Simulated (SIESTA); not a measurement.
Worked example: self-consistent single point of CdSe (P6_3mc, 12 atoms in the cell) in SIESTA.

Computed with GGA PBE, numerical atomic orbitals TZP, PseudoDojo PBE standard norm-conserving potentials (rewritten from UPF to PSML) run with SIESTA 5.4.2.

```
CdSe
1.0
    4.32052     0.00000     0.00000
   -2.16026     3.74167     0.00000
    0.00000     0.00000    21.20059
Cd Se
6 6
Direct
  0.00000   0.00000   0.00000
  0.00000   0.00000   0.50000
  0.66667   0.33333   0.83325
  0.33333   0.66667   0.33325
  0.66667   0.33333   0.16650
  0.33333   0.66667   0.66650
  0.00000   0.00000   0.87460
  0.00000   0.00000   0.37460
  0.66667   0.33333   0.70785
  0.33333   0.66667   0.20785
  0.66667   0.33333   0.04150
  0.33333   0.66667   0.54150
```

Reference input (self-consistent single point, DFT, GGA PBE, numerical atomic orbitals TZP, PseudoDojo PBE standard norm-conserving potentials (rewritten from UPF to PSML)): XC.functional = GGA; XC.authors = PBE; potentials = PseudoDojo PBE standard; PAO.BasisSize = TZP; PAO.EnergyShift = 0.005 Ry; MeshCutoff = 350 Ry; kgrid.MonkhorstPack = 4 4 1; OccupationFunction = FD; ElectronicTemperature = 1160.45 K; MaxSCFIterations = 150; SCF.Mixer.Method = Pulay; SCF.Mixer.Weight = 0.1. This run's input differs from it in these lines:

```diff
@@ -36,3 +36,3 @@
 PAO.EnergyShift              0.005 Ry
-MeshCutoff                   350 Ry
+MeshCutoff                   315 Ry
 %block kgrid.MonkhorstPack
```

Output (repeated stretches shortened):

```
        iscf     Eharris(eV)        E_KS(eV)     FreeEng(eV)     dDmax    Ef(eV) dHmax(eV)
   scf:    1   -48372.583408   -48407.958331   -48407.959832  1.538784 -3.875833  9.662136
   scf:    2   -48417.298050   -48412.839824   -48412.841629  0.106438 -3.923368  7.254653
   scf:    3   -48421.568032   -48418.888910   -48418.895280  0.288450 -3.994985  0.637337
   scf:    4   -48418.493667   -48418.723559   -48418.728966  0.044679 -3.936112  1.422891
   scf:    5   -48418.946747   -48418.900532   -48418.906674  0.073983 -4.133476  0.276824
   scf:    6   -48418.907144   -48418.904022   -48418.910259  0.003321 -4.129353  0.187098
   scf:    7   -48418.903673   -48418.903848   -48418.910086  0.000208 -4.129695  0.192278
   scf:    8   -48418.909001   -48418.906904   -48418.913185  0.005841 -4.118981  0.050298
   scf:    9   -48418.906669   -48418.906978   -48418.913255  0.003721 -4.111959  0.040560
   scf:   10   -48418.907218   -48418.907136   -48418.913404  0.001655 -4.114876  0.001018
   scf:   11   -48418.907131   -48418.907134   -48418.913404  0.000053 -4.114891  0.000872
   scf:   12   -48418.907133   -48418.907133   -48418.913404  0.000034 -4.114833  0.000074
   scf:   13   -48418.907133   -48418.907133   -48418.913404  0.000003 -4.114830  0.000009
SCF Convergence by DM+H criterion
max |DM_out - DM_in|         :     0.0000030203
max |H_out - H_in|      (eV) :     0.0000092617
SCF cycle converged after 13 iterations

Using DM_out to compute the final energy and forces

siesta: E_KS(eV) =           -48418.9071

siesta: E_KS - E_eggbox =    -48418.9071

siesta: Atomic forces (eV/Ang):
     1    0.000137   -0.000078   -0.088942
     2   -0.000137    0.000078   -0.088942
     3   -0.000112    0.000063   -0.057890
     4    0.000112   -0.000063   -0.057890
     5    0.000080   -0.000045   -0.017048
     6   -0.000080    0.000045   -0.017048
     7    0.000076   -0.000042    0.054893
     8   -0.000076    0.000042    0.054893
     9    0.000156   -0.000088    0.076532
    10   -0.000156    0.000088    0.076532
    11   -0.000036    0.000018    0.026261
   [... lines left out ...]
siesta: FreeEng =    -48418.913404
siesta: Cell volume =        342.727872 Ang**3
siesta:          24.04113832         22.94463334  kBar
   [... lines left out ...]
     1     0.112128   19.887872  Cd
     2     0.112128   19.887872  Cd
     3     0.107867   19.892133  Cd
     4     0.107867   19.892133  Cd
     5     0.107662   19.892338  Cd
     6     0.107662   19.892338  Cd
     7    -0.109633   16.109633  Se
     8    -0.109633   16.109633  Se
     9    -0.102332   16.102332  Se
    10    -0.102332   16.102332  Se
    11    -0.115692   16.115692  Se
    12    -0.115692   16.115692  Se
 Total     0.000000
```

The run converged in 13 iterations. Against the reference run the free energy drops by 5.6 meV/atom, the pressure hardly changes (2.36 to 2.40 GPa), the largest force moves little (0.090 to 0.089 eV/Å) and the gap on the mesh hardly changes (0.721 to 0.722 eV).

The starting cell was generated: these elements placed on a structure prototype, without a prior relaxation; it need not be a known phase or ordering of this composition. Its lattice was rescaled by a random factor within 2.5 % of one. Values carry the incompleteness of an atom-centred basis.

Cost on one core of a shared machine: roughly 90 s.
